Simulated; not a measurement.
Consider a 60-atom cell of (Al,Ga)2O3 started in the corundum structure, site fractions Al 0.375, Ga 0.625, short-range order +0.02 in the first shell of the mixed sites (0 is random, a negative value favours unlike neighbours), space group P1 at the end. Its start:

```xyz
60
Lattice="7.4487 4.3004 0.0001 -2.4825 4.2997 0.0001 0.0000 0.0004 13.4281" Properties=species:S:1:pos:R:3 pbc="T T T"
Al    -2.4922     4.2935    11.4728
Ga     2.5026     4.3013    11.5152
Ga    -0.0286     5.7435     2.5574
Al    -0.0178     2.8716     6.9634
Ga     4.9981     5.7274     2.5700
Ga     2.5004     7.1558     7.0065
Al     7.4861     4.3335     4.7090
Ga     2.4425     4.2639     4.8202
Ga     2.4668     1.4166     9.2560
Al    -0.0016     2.8697     0.2343
Ga     4.9855     5.7541     9.2314
Ga     4.9593     2.8600     0.3209
Ga     4.9955     8.5873     1.8899
Al     2.4558     4.3074     1.9864
Al    -0.0555     5.7096     6.4694
Ga    -0.0285     2.8396    10.8979
Ga     5.0249     5.7500     6.3909
Ga     2.5168     7.1896    10.9065
Al     0.0227     0.0205     8.6777
Ga     2.4590     4.2781     8.6288
Ga     2.4611     1.4089    13.1656
Al    -0.0010     2.8674     4.2499
Al     4.9901     5.7519    13.1799
Ga     4.9679     2.8703     4.1722
O     -1.4755     2.9245     5.5801
O      3.4100     2.7890     5.6015
O      0.9647     4.2738    10.0629
O      0.9359     1.4812     1.1102
O      6.0122     4.3232    10.0703
O      3.4626     5.6870     1.1071
O      5.7963     4.1805     5.5549
O      0.6780     4.1731     5.6222
O      0.7287     1.2486    10.0822
O      5.7687     7.0168     1.0655
O      3.2324     5.6089    10.0525
O      3.1963     2.7974     1.1541
O      6.5585     5.7480     7.8295
O      1.4458     5.7105     7.7800
O      1.4612     2.8726    12.3437
O     -0.9621     4.2658     3.4114
O      4.0766     7.1588    12.3066
O      3.9505     4.2812     3.3245
O      4.2554     7.1041     7.8455
O      1.6699     2.7124     7.7665
O     -0.8192     4.1376    12.3368
O     -0.7082     1.3397     3.4282
O      4.2680     4.2367    12.3203
O      1.7516     5.5861     3.3023
O     -0.7907     4.3933     7.7949
O      4.2233     4.4396     7.8162
O      1.7143     5.8834    12.3159
O      1.6539     3.0231     3.3640
O     -0.7553     1.5128    12.3371
O      4.2538     7.3337     3.3734
O      0.7513     1.5701     5.5837
O      3.2512     5.8505     5.5922
O      3.2352     2.9912    10.0690
O      0.7602     4.3733     1.1097
O     -1.7541     3.0555    10.0633
O      5.7277     4.4595     1.1013
```

The mixing enthalpy is taken against the end members in the corundum type (which need not be the stable form of Ga2O3), relaxed in the same cell and mesh.

Level of theory: PBE (plane waves to 420 eV, PAW). Spin–orbit coupling is left out; PBE gaps are too small against experiment. Its k-point mesh 3×4×2, Fermi–Dirac width 0.01 eV.

```
end member  weight  volume per atom (Å³)  PBE gap (eV)
----------  ------  --------------------  ------------
Al2O3        0.375                  8.76          5.85
Ga2O3        0.625                 10.06          2.42
```

Task: Predict the alloy's volume, bond lengths, mixing enthalpy and gap.

Result: The volume per atom is 9.57 Å³ and the Ga–O bonds comes out as 2.019 Å on average, from 1.919 to 2.174 (90). The Al–O bonds is 1.952 Å on average, from 1.879 to 2.048 (54) and the mixing enthalpy per site of the mixed sublattice comes out as 29 meV. The departure of the mean lattice parameter from Vegard's line comes out as under 0.15 %, inside the noise of the relaxations and the PBE gap over the mesh and listed points off it is 3.34 eV.
